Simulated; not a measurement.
## Worked example: self-consistent single point of Cu2Se (F-43m, 3 atoms in the cell) in the unnamed code

Method of the run: LDA (PW92), default PAW files made with PBE (plane waves; the unnamed code).

The input file:

Unnamed-code input:
```yaml
# Cu2Se
crystal:
  lattice:
    - [0.00000000, 2.90672600, 2.90672600]
    - [2.90672600, 0.00000000, 2.90672600]
    - [2.90672600, 2.90672600, 0.00000000]
  atoms:
    - { symbol: Cu, position: [0.50000000, 0.50000000, 0.50000000] }
    - { symbol: Cu, position: [0.25000000, 0.25000000, 0.25000000] }
    - { symbol: Se, position: [0.00000000, 0.00000000, 0.00000000] }
basis:
  ecutwfc: 420.0
kpoints:
  mp_grid: { grid: [10, 10, 10] }
hamiltonian:
  xc: lda
  pseudopotentials: { kind: paw }
scf:
  occupations: { method: gaussian, width: 0.1 }
output:
  forces: true
  eigenvalues: true
  stress: true
```

Log, with long lists cut:

```
WARN dft: RAYON_NUM_THREADS=1 ignored (pool sized by the plan → 1); use --threads N
Pseudopotentials: kind: paw
Pseudopotential: Cu, paw, valence charge 19
Pseudopotential: Se, paw, valence charge 16
Crystal: 3 atoms, lattice volume = 49.118 Å³
Basis set: ecut = 420 eV, 941 PW (Γ)
Bands: 33, of which v1, the nominal top of the filled ones, is band 27 counted from 1 (26 counted from 0)
Symmetry: 24 space group operations
Space group: F-43m (ITA 216), of the structure as read, at distance tolerance 3.7e-5 Å
k-points: 47 of 1000 (time reversal used)
PAW frozen core: Cu, regenerated for the run's functional, and the local potential with it
PAW frozen core: Se, regenerated for the run's functional, and the local potential with it
Initial density: superposition of atomic densities (neutral atoms: chi_scale 0, normalization atom), corrected by the library's trained network
Initial wavefunctions: pseudopotential atomic-orbital guess
Eigensolver: davidson
Functional: x = slater, c = lda
SCF iter   1: F=—  HF=-18494.408413 eV  |F-HF|=—  |Δ(HF+E_count)|=         —  Δρ=1.51e-2  dr2=5.44e-2  ethr=1.77e-3  ⟨swp⟩=5.0  Hψ=5368  notcnv=0  defer=7
all-band conjugate gradients solve this SCF's bands
preconditioner: auto → Kerker (q_TF=auto, 2.772 Å⁻¹)
SCF iter   2: F=—  HF=-18494.404584 eV  |F-HF|=—  |Δ(HF+E_count)|=   3.83e-3  Δρ=9.72e-3  dr2=3.37e-2  ethr=1.01e-4  ⟨swp⟩=2.0  Hψ=3412  notcnv=0  defer=66
SCF iter   3: F=—  HF=-18494.395170 eV  |F-HF|=—  |Δ(HF+E_count)|=   9.41e-3  Δρ=3.27e-3  dr2=4.33e-3  ethr=6.25e-5  ⟨swp⟩=2.0  Hψ=2383  notcnv=0  defer=66
SCF iter   4: F=—  HF=-18494.394582 eV  |F-HF|=—  |Δ(HF+E_count)|=   5.88e-4  Δρ=3.40e-3  dr2=2.89e-3  ethr=8.02e-6  ⟨swp⟩=2.0  Hψ=1988  notcnv=0  defer=66
SCF iter   5: F=—  HF=-18494.393893 eV  |F-HF|=—  |Δ(HF+E_count)|=   6.90e-4  Δρ=4.67e-4  dr2=1.14e-4  ethr=5.35e-6  ⟨swp⟩=2.0  Hψ=1954  notcnv=0  defer=66
SCF iter   6: F=—  HF=-18494.393884 eV  |F-HF|=—  |Δ(HF+E_count)|=   8.60e-6  Δρ=3.60e-4  dr2=4.10e-5  ethr=2.11e-7  ⟨swp⟩=1.7  Hψ=1842  notcnv=0  defer=66
SCF iter   7: F=—  HF=-18494.393868 eV  |F-HF|=—  |Δ(HF+E_count)|=   1.60e-5  Δρ=7.37e-5  dr2=1.58e-6  ethr=7.59e-8  ⟨swp⟩=2.0  Hψ=1791  notcnv=0  defer=66
SCF iter   8: F=—  HF=-18494.393869 eV  |F-HF|=—  |Δ(HF+E_count)|=   1.01e-6  Δρ=3.63e-5  dr2=5.78e-7  ethr=2.93e-9  ⟨swp⟩=2.0  Hψ=2077  notcnv=0  defer=65
SCF iter   9: F=-18494.393869 eV  HF=-18494.393869 eV  |F-HF|=1.01e-8  |Δ(HF+E_count)|=   6.96e-8  Δρ=1.02e-5  dr2=5.44e-8  ethr=1.85e-10  ⟨swp⟩=6.5  Hψ=6681  notcnv=0
SCF 1 converged in 9 iterations: F = -18494.393869 eV  dr2 = 5.44e-8
SCF converged after 9 iterations
Free energy (F): -18494.393869 eV
Harris-Foulkes:  -18494.393869 eV  (|F-HF|=1.01e-8)
Internal energy: -18494.391393 eV  (E = F + TS)
E sigma→0 (E₀):  -18494.392631 eV
Entropy (-TS):   -0.002476 eV (-0.825 meV/atom)
Fermi energy:    12.053208 eV
--- Per-component energies (eV) ---
  E_band       = -1211.462165
  E_kinetic    = 719.702073
  E_local      = -11760.123956  (includes V_loc(G=0)·N_el)
  E_nonlocal   = 217.115410
  E_hartree    = 5328.541056
  E_xc         = -278.908318
  E_vxc        = -325.871942  (∫ρ·V_xc dr)
  E_paw        = -5029.022632  (= ΣΔE_a)
  E_vpaw       = -719.349934  (= ΣTr[D̂ρ^β])
  E_aug_tail   = -0.000266  (compensation charges beyond the density's cutoff)
  E_ewald      = -7694.811441
  E_core_change = 3.116682  (= ΣΔE_core)
  E_smearing   = -0.002476  (= −TS)
  E_closure    = 0.000000  (closes the sum)
  Σ components = -18494.393869   (vs F -18494.393869, Δ=0.00e0)
--- Forces (eV/Å), atoms counted from 1 ---
  atom   1  Cu    -0.00000000     0.00000000     0.00000000
   [... zero for the other atoms too ...]
  max |Σ_I F_I| component: 7.17e-17 eV/Å
--- Stress (GPa, compression-positive) ---
       -9.131166      -0.000000      -0.000000
       -0.000000      -9.131166       0.000000
        0.000000       0.000000      -9.131166
  P = ⅓ Tr σ = -9.1312 GPa (-91.312 kbar)
  The stress holds the Pulay correction. Without it, at fixed plane waves, as pw.x and ABINIT print it: P = -9.1995 GPa
--- Band table (eV; the first three rows and the last of 47) ---
  k-point 0: bands = ["-99.7517", "-98.8856", "-57.5808", "-57.5808", "-57.5808", "-56.7347", "-56.7347", "-56.7347", "-36.3734", "-36.3734", "-36.3734", "-36.3705", "-36.3705", "-2.3464", "7.7161", "7.7161", "7.7161", "8.7626", "8.7626", "9.6268", [...]
  k-point 1: bands = ["-99.7517", "-98.8856", "-57.5808", "-57.5808", "-57.5808", "-56.7347", "-56.7347", "-56.7347", "-36.3734", "-36.3734", "-36.3734", "-36.3705", "-36.3705", "-2.2805", "7.4188", "7.6971", "7.6971", "8.7943", "8.7943", "9.4210", [...]
  k-point 2: bands = ["-99.7517", "-98.8856", "-57.5809", "-57.5809", "-57.5808", "-56.7348", "-56.7347", "-56.7347", "-36.3734", "-36.3733", "-36.3733", "-36.3705", "-36.3705", "-2.0985", "6.7225", "7.6512", "7.6512", "8.8630", "8.8630", "9.1431", [...]
  k-point 46: bands = ["-99.7516", "-98.8857", "-57.5813", "-57.5812", "-57.5805", "-56.7353", "-56.7345", "-56.7344", "-36.3734", "-36.3733", "-36.3732", "-36.3705", "-36.3704", "-1.3136", "6.1485", "7.0064", "7.3109", "8.4428", "8.9250", "8.9505", [...]
```

The run converged in 9 iterations.

The starting cell comes from a database of computed structures (which also holds hypothetical and non-ambient phases and stackings), without a prior relaxation at this level. Its lattice was rescaled by up to half a per cent. Spin polarisation is off. With a pressure of about -9 GPa the cell is away from its equilibrium volume at this level. The unnamed code's pressure includes its estimate of the finite-basis (Pulay) stress. The run gives no clean gap (levels at the Fermi energy touch, overlap or are partly filled at this smearing), which alone does not show that the compound is a metal.
